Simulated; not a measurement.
Subject: the energy of one form of SiGe over another. The value is E(A) − E(B), in meV per atom.

A: SiGe (R-3m), 4 atoms in the cell; this is a structure built by hand that this text hasn't matched to a measured one, k-point mesh 10×10×10 on the run's own vectors.
```
GeSi
1.0
   -1.98100     3.43120     0.00000
   -3.96201     0.00000     0.00000
   -1.98100     1.14373     6.46394
Si Ge
2 2
Cartesian
 -1.98100   1.14373   5.28333
 -5.94301   3.43120   1.18060
 -3.96201   2.28747   1.98622
 -3.96201   2.28747   4.47772
```

B: SiGe (R-3m), 4 atoms in the cell; this is a structure built by hand that this text hasn't matched to a measured one, k-point mesh 10×10×10 on the run's own vectors.
```yaml
crystal:
  lattice:
    - [-1.98055, 3.43041, 0.00000]
    - [-3.96110, 0.00000, 0.00000]
    - [-1.98055, 1.14347, 6.47446]
  atoms:
    - { symbol: Si, position: [0.31411, 0.31411, 0.05767] }
    - { symbol: Ge, position: [0.18922, 0.18922, 0.43234] }
    - { symbol: Ge, position: [0.81078, 0.81078, 0.56766] }
    - { symbol: Si, position: [0.68589, 0.68589, 0.94233] }
```

All numbers come from an electronic-structure code, plane waves with PAW, its PAW set soft_1, cutoff 420 eV, 500 eV for r2SCAN. The structures are at rest with PBE; other levels are single points on them. HSE06 runs on coarser k-point meshes, mended by the PBE difference between the two meshes. Neutral cells; Fermi-Dirac smearing of at most 0.05 eV in the solids, energies taken to zero width. The lattices are those relaxed with PBE, so at other levels the solids can be strained, which adds to the spread. A dispersion term (D3(BJ), or D4 for r2SCAN) was computed beside these levels and is taken off wherever the name lacks it. Nuclei at rest; no vibrational terms.

**Question.** Give the value at the level PBE.

**Answer.** -4 meV/atom for A less B: A is slightly lower.

**Question.** What do the other levels give, and how wide is the spread?

**Answer.** 
```json
[
 {"Method": "r2SCAN", "value (meV/atom)": "-5", "less PBE": "-1"},
 {"Method": "HSE06", "value (meV/atom)": "-4", "less PBE": "0"}
]
```

The levels shown span only 1 meV/atom, too little to tell them apart.
